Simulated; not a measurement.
Structure of amorphous Ti₂₀O₄₀Cu (periodic cell):

```yaml
crystal:
  lattice:
    - [9.07672, 0.00000, 0.00000]
    - [0.00000, 9.07672, 0.00000]
    - [0.00000, 0.00000, 9.07672]
  atoms:
    - { symbol: Ti, position: [0.33712, 0.90926, 0.26832] }
    - { symbol: Ti, position: [0.79731, 0.51586, 0.14174] }
    - { symbol: Ti, position: [0.99307, 0.99036, 0.42709] }
    - { symbol: Ti, position: [0.97618, 0.84047, 0.13057] }
    - { symbol: Ti, position: [0.27737, 0.84520, 0.88302] }
    - { symbol: Ti, position: [0.10513, 0.31323, 0.52958] }
    - { symbol: Ti, position: [0.32122, 0.07262, 0.61555] }
    - { symbol: Ti, position: [0.67004, 0.34103, 0.83649] }
    - { symbol: Ti, position: [0.93447, 0.20669, 0.17295] }
    - { symbol: Ti, position: [0.74342, 0.50661, 0.53621] }
    - { symbol: Ti, position: [0.21814, 0.70565, 0.51312] }
    - { symbol: Ti, position: [0.87972, 0.74129, 0.81617] }
    - { symbol: Ti, position: [0.53532, 0.20515, 0.19703] }
    - { symbol: Ti, position: [0.05904, 0.43838, 0.91115] }
    - { symbol: Ti, position: [0.51647, 0.67800, 0.71605] }
    - { symbol: Ti, position: [0.43783, 0.46601, 0.02209] }
    - { symbol: Ti, position: [0.67208, 0.14451, 0.56490] }
    - { symbol: Ti, position: [0.98299, 0.11334, 0.79051] }
    - { symbol: Ti, position: [0.58966, 0.84861, 0.05866] }
    - { symbol: Ti, position: [0.50216, 0.61370, 0.30935] }
    - { symbol: O, position: [0.54465, 0.81854, 0.27067] }
    - { symbol: O, position: [0.93023, 0.92018, 0.76219] }
    - { symbol: O, position: [0.70767, 0.53690, 0.33852] }
    - { symbol: O, position: [0.36528, 0.84099, 0.06708] }
    - { symbol: O, position: [0.25194, 0.02698, 0.80921] }
    - { symbol: O, position: [0.52170, 0.05746, 0.65478] }
    - { symbol: O, position: [0.60373, 0.18313, 0.38280] }
    - { symbol: O, position: [0.61368, 0.03781, 0.08539] }
    - { symbol: O, position: [0.17223, 0.50566, 0.49654] }
    - { symbol: O, position: [0.36518, 0.10385, 0.22772] }
    - { symbol: O, position: [0.02025, 0.59804, 0.80031] }
    - { symbol: O, position: [0.07902, 0.31082, 0.75376] }
    - { symbol: O, position: [0.75782, 0.30390, 0.17213] }
    - { symbol: O, position: [0.50386, 0.62278, 0.51695] }
    - { symbol: O, position: [0.58631, 0.60594, 0.09436] }
    - { symbol: O, position: [0.52607, 0.51554, 0.82808] }
    - { symbol: O, position: [0.12978, 0.91046, 0.25281] }
    - { symbol: O, position: [0.44404, 0.41123, 0.22492] }
    - { symbol: O, position: [0.79403, 0.78865, 0.00066] }
    - { symbol: O, position: [0.80839, 0.45714, 0.92830] }
    - { symbol: O, position: [0.29933, 0.72049, 0.71307] }
    - { symbol: O, position: [0.52082, 0.82667, 0.85284] }
    - { symbol: O, position: [0.30031, 0.67889, 0.31476] }
    - { symbol: O, position: [0.90652, 0.40620, 0.53161] }
    - { symbol: O, position: [0.78967, 0.18183, 0.76849] }
    - { symbol: O, position: [0.93935, 0.66046, 0.21038] }
    - { symbol: O, position: [0.73998, 0.67060, 0.67683] }
    - { symbol: O, position: [0.00422, 0.14890, 0.98802] }
    - { symbol: O, position: [0.81372, 0.01050, 0.50508] }
    - { symbol: O, position: [0.52462, 0.28473, 0.97821] }
    - { symbol: O, position: [0.31635, 0.91585, 0.48095] }
    - { symbol: O, position: [0.04448, 0.79687, 0.50394] }
    - { symbol: O, position: [0.04208, 0.20274, 0.35148] }
    - { symbol: O, position: [0.09322, 0.81338, 0.96714] }
    - { symbol: O, position: [0.88295, 0.00472, 0.22387] }
    - { symbol: O, position: [0.63524, 0.35431, 0.62396] }
    - { symbol: O, position: [0.08357, 0.09276, 0.59182] }
    - { symbol: O, position: [0.24761, 0.48731, 0.96878] }
    - { symbol: O, position: [0.00966, 0.41129, 0.12438] }
    - { symbol: O, position: [0.30535, 0.25511, 0.54682] }
    - { symbol: Cu, position: [0.10060, 0.52423, 0.29316] }
```

Method: PBE, scalar-relativistic without spin-orbit coupling (plane waves to 420 eV, PAW). Neutral PBE cell, which sets geometry, pressure and energy: sampling: a 2×2×2 Γ-centred mesh; Fermi-Dirac width 0.02 eV; collinear spin, started from a total moment of 1 μB. In the spin-polarised cell the level spacing at the Fermi energy can part levels of unlike spin.

Preparation: random packing, a CHGNet melt and quench, and a DFT relaxation. O atoms were pushed apart under 1.9 Å during the dynamics, to hinder bonds among them. The hot cell started wider than the set density and was brought back towards it in steps. It is the lowest in DFT energy of 2 quenches. It is a model cell: composition and starting density were chosen by hand, and all elements were melted together. No dispersion term was used. Its density started from a set value of 3.69 and ended at 3.69 g/cm³. The quench (nominally 360 K/ps over its main leg) was far faster than any real one, so the model tends to hold more defects than a real film. One small periodic cell is one sample of the glass; other quenches scatter about these values. The volume was held where the preparation left it.

Task: Give the pressure, the energy against reference phases and the spacing of the highest filled and lowest empty levels.

Result: 
| Item | Value |
|---|---|
| Pressure on a 2×2×2 Γ-centred mesh | 2.91 GPa |
| Largest force and stress component on that mesh (the relaxation ran on the zone centre alone) | 0.15 eV/Å and 4.4 GPa |
| Energy relative to anatase TiO2 + fcc Cu (lowest mix at this level among the phases computed, not always the ambient ones) | 0.160 eV/atom |
| Level spacing at the Fermi energy on a 2×2×2 Γ-centred mesh (PBE) | 0.04 eV, about twice the smearing width |
| Net moment | 0.97 μB |

Task: At PBE and the zone centre, how localised are the states just below and above the Fermi level (participation number: the atoms over which a state spreads)?

Result: The highest filled state is spread over 9.7 atoms' worth, largest on Ti2, with weights by element (charge in smoothed Voronoi cells) Ti 0.81, O 0.19, Cu 0.01. The lowest empty state is spread over 10.5 atoms' worth, largest on Ti2, with weights by element (charge in smoothed Voronoi cells) Ti 0.79, O 0.20, Cu 0.00.

On the 2×2×2 mesh the levels at the Fermi energy are partly filled; at the zone centre alone they lie 0.21 eV apart. So small a spacing on the mesh in one fast-quenched cell at PBE doesn't show the material to be a metal.

Bonds are counted up to Ti-Ti 3.12 Å, Ti-O 2.54 Å, Ti-Cu 3.01 Å, O-O 1.58 Å, O-Cu 2.38 Å, Cu-Cu 2.90 Å. Two cations that share two anions don't count as bonded, nor two that share one unless they lie closer than Ti-Ti 3.04 Å, Ti-Cu 2.93 Å, Cu-Cu 2.82 Å.
